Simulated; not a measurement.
This concerns the energy of the reaction as written. Reaction: cell B → cell A + 1/2 H2 (gas). Negative: the products are lower in energy.

Cell A: a slab of SiO2 (quartz, P3₂21) cut along (0001), 75 atoms, hexagonal cell of 9.84 Å (83.8 Å²), symmetry P1 within 0.02 Å, 9.8 Å thick under 17 Å of vacuum, in-plane vectors held at the crystal's; planes from bottom to top: H8O8 | Si4O4 | O4 | Si4 | O8 | Si4O4 × 2 | H6O8 | SiH2 | H2, its two faces unlike (dipole correction applied); added, foreign or displaced atoms, above the top plane and within the planes: two times OH bound through O to 1 Si at 1.64 Å; five times O bound to 2 Si at 1.63 Å; three times OH bound through O to 1 Si at 1.65 Å; OH bound through O to 1 Si at 1.63 Å; five times H bound to 1 O at 0.99 Å; two times H bound to 1 O at 0.97 Å and others; spin state with PBE: run without spin, k-point mesh 3×3×1.
```
CELL_PARAMETERS angstrom
      9.83509     0.00000     0.00000
     -4.91754     8.51744     0.00000
      0.00000     0.00000    27.19114
ATOMIC_POSITIONS crystal
  Si 0.96630 0.20933 0.37084
  Si 0.21449 0.96278 0.44107
  Si 0.01835 0.23232 0.57189
  Si 0.27581 0.24795 0.50422
  Si 0.96993 0.71702 0.37048
  Si 0.21385 0.46340 0.43872
  Si 0.01047 0.74294 0.57320
  Si 0.25634 0.73064 0.50737
  Si 0.46859 0.20918 0.37276
  Si 0.70972 0.96755 0.43868
  Si 0.51908 0.23096 0.57098
  Si 0.77778 0.24793 0.50380
  Si 0.46652 0.71320 0.37150
  Si 0.72315 0.46855 0.43772
  Si 0.51858 0.73737 0.57335
  Si 0.77132 0.74719 0.50271
  O  0.06890 0.14348 0.34260
  O  0.80879 0.05043 0.38896
  O  0.91952 0.31382 0.33489
  O  0.05252 0.31240 0.41986
  O  0.05018 0.82311 0.41926
  O  0.18590 0.09056 0.47049
  O  0.32504 0.04442 0.39309
  O  0.29207 0.88951 0.47767
  O  0.93775 0.25608 0.52267
  O  0.90703 0.05980 0.59793
  O  0.17817 0.23577 0.55378
  O  0.05337 0.37206 0.60936
  O  0.44054 0.26514 0.52376
  O  0.31036 0.40184 0.47227
  O  0.09076 0.67593 0.34051
  O  0.82358 0.54932 0.38802
  O  0.90085 0.80575 0.33596
  O  0.17503 0.57993 0.47048
  O  0.31119 0.55172 0.38928
  O  0.93734 0.77353 0.52312
  O  0.88311 0.59877 0.60670
  O  0.08643 0.90375 0.60664
  O  0.14608 0.70510 0.55494
  O  0.42011 0.75063 0.52737
  O  0.39410 0.29589 0.33925
  O  0.55827 0.32118 0.41955
  O  0.58434 0.16618 0.34088
  O  0.67924 0.09114 0.47007
  O  0.54458 0.81984 0.42075
  O  0.80139 0.90262 0.47269
  O  0.67993 0.23877 0.55335
  O  0.41159 0.06212 0.59876
  O  0.55544 0.37585 0.61010
  O  0.81338 0.40375 0.47266
  O  0.57433 0.65041 0.34526
  O  0.41903 0.81338 0.33381
  O  0.69029 0.59240 0.46750
  O  0.66130 0.71757 0.55071
  O  0.58318 0.90168 0.60468
  O  0.41368 0.58600 0.60853
  H  0.18423 0.20761 0.33900
  H  0.80577 0.27484 0.33308
  H  0.96354 0.00159 0.60385
  H  0.04694 0.56261 0.33538
  H  0.96085 0.92174 0.33580
  H  0.77073 0.54482 0.60004
  H  0.20214 0.96670 0.60634
  H  0.45414 0.41130 0.33842
  H  0.53968 0.05272 0.33529
  H  0.46553 0.99981 0.60228
  H  0.56811 0.35430 0.64412
  H  0.68806 0.71743 0.33926
  H  0.30545 0.77681 0.33292
  H  0.69920 0.96494 0.60695
  H  0.44453 0.50587 0.60808
  Si 0.09016 0.45166 0.66462
  H  0.16916 0.62519 0.66045
  H  0.93760 0.39123 0.69114
  H  0.19079 0.40488 0.69270
```

Cell B: a slab of SiO2 (quartz, P3₂21) cut along (0001), 76 atoms, hexagonal cell of 9.84 Å (83.8 Å²), symmetry P1 within 0.02 Å, 10.4 Å thick under 18 Å of vacuum, in-plane vectors held at the crystal's; planes from bottom to top: H8O8 | Si4 | O4 × 2 | Si4 | O8 | Si4 | O4 × 2 | Si4 | H8O8 | SiH3; the SiH3 is a radical lying unbound above the hydroxylated face; added, foreign or displaced atoms, above the top plane and within the planes: seven times O bound to 2 Si at 1.63 Å; four times OH bound through O to 1 Si at 1.65 Å; OH bound through O to 1 Si at 1.63 Å; O bound to 2 Si at 1.62 Å; OH bound through O to 1 Si at 1.64 Å; nine times H bound to 1 O at 0.99 Å and others; spin state with PBE: net moment 1.0 μB a cell, k-point mesh 3×3×1.
```xyz
76
Lattice="9.8351 0.0000 0.0000 -4.9175 8.5174 0.0000 0.0000 0.0000 28.2588" Properties=species:S:1:pos:R:3 pbc="T T T"
Si    -1.1901     1.8959    10.1528
Si     2.4692    -0.1979    11.9936
Si    -0.8200     2.1134    15.6150
Si     1.6369     2.1776    13.7752
Si    -3.6574     6.1646    10.1595
Si    -0.0252     4.0540    12.0033
Si    -3.2780     6.3691    15.6183
Si    -0.8185     6.4205    13.7804
Si     3.7154     1.9102    10.1524
Si     7.3726    -0.2064    11.9948
Si     4.0943     2.1288    15.6232
Si     6.5441     2.1559    13.7799
Si     1.2700     6.1483    10.1594
Si     4.9094     4.0621    11.9974
Si     1.6488     6.3565    15.6168
Si     4.1073     6.4375    13.7681
O      0.1575     1.3730     9.3894
O      7.9314     0.5142    10.6475
O      7.6478     2.7555     9.1701
O     -0.9011     2.7910    11.4887
O     -3.3577     7.0859    11.4653
O      1.5519     0.8553    12.8274
O      3.0662     0.5067    10.6525
O     -1.2489     7.7448    12.9339
O      8.0657     2.3236    14.3125
O      8.6777     0.7142    16.4142
O      0.7199     1.9957    15.1078
O     -0.9367     3.4459    16.5756
O      3.1557     2.3540    14.3137
O      1.1868     3.5018    12.9458
O     -2.2798     5.7774     9.3433
O      5.5260     4.7632    10.6637
O      5.0689     6.9297     9.2149
O     -0.9585     5.0907    12.8449
O      0.5480     4.7743    10.6621
O      5.6388     6.5683    14.2823
O      6.3367     4.9399    16.3785
O     -3.5266     7.6614    16.6030
O     -1.7239     6.2991    15.1267
O      0.7137     6.5467    14.2923
O      2.6133     2.6781     9.2032
O      4.0038     2.8277    11.4640
O      5.0985     1.5268     9.3429
O      6.4416     0.8320    12.8370
O      1.5781     7.0466    11.4876
O      3.6739     7.7678    12.9339
O      5.6302     1.9865    15.1154
O      3.7217     0.7332    16.4168
O      3.9798     3.4604    16.5840
O      6.0966     3.4812    12.9494
O      2.6107     5.6153     9.3884
O      0.2722     7.0112     9.1803
O      3.9832     5.1156    12.8197
O      3.1978     6.2892    15.1090
O      1.4081     7.6463    16.6051
O      1.4370     4.9273    16.3851
H      0.9567     1.9377     9.2549
H      6.7212     2.4165     9.1360
H      9.4690     0.1439    16.5579
H     -1.8029     3.9155    16.5757
H     -2.1739     4.8090     9.1977
H      5.0982     7.9143     9.2041
H      5.4495     4.5297    16.5184
H     -2.7710     8.2964    16.6335
H      2.6416     3.6634     9.1978
H      5.2077     0.5582     9.2021
H      4.5075     0.1633    16.5800
H      3.1119     3.9298    16.5843
H      3.4113     6.1785     9.2565
H     -0.6530     6.6697     9.1410
H      2.1626     8.2821    16.6354
H      0.5493     4.5178    16.5213
Si    -3.5307     2.0354    18.9310
H     -3.2786     3.4865    19.1761
H      4.9929     1.6086    19.5035
H     -2.4107     1.1930    19.4454
```

Reference: an isolated H2 molecule (singlet) in a box of 11 × 11 × 13 Å.

Computed with an electronic-structure code (plane waves, PAW), the program's default PAW set, cutoff 420 eV, 500 eV for r2SCAN. The structures are at rest with PBE+D3(BJ), within the held lattices; other levels are single points on them. HSE06 runs on coarser k-point meshes, mended by the PBE difference between the two meshes. Neutral cells; Fermi-Dirac smearing of at most 0.05 eV in the solids, energies taken to zero width. The lattices are those relaxed with PBE+D3(BJ), so at other levels the solids can be strained, which adds to the spread. Larger cells are relaxed on a coarser mesh till forces fall under 0.03 eV/Å, which some starts already meet. A dispersion term (D3(BJ), or D4 for r2SCAN) was computed beside these levels and is taken off wherever the name lacks it. The PAW files were made for PBE and serve at the other functionals too. Space groups of crystals are read within 0.01 Å. No zero-point or thermal terms. Cells are local rest points, mostly with their start's symmetry. No search over spin orders was made beyond those shown. Values are for these cell sizes.

Task: What value does r2SCAN+D4 give?

Result: -1.91 eV, for cell B → cell A + 1/2 H2 (gas).

Task: How does the value move with the functional?

Result: 
| Functional | value (eV) | less r2SCAN+D4 |
|---|---|---|
| PBE | -1.80 | 0.11 |
| PBE+D3(BJ) | -1.76 | 0.15 |
| r2SCAN | -1.92 | -0.01 |
| HSE06 | -1.91 | 0.00 |

The levels shown span 0.16 eV, from r2SCAN (-1.92) to PBE+D3(BJ) (-1.76).

The program is a code for electronic structure.
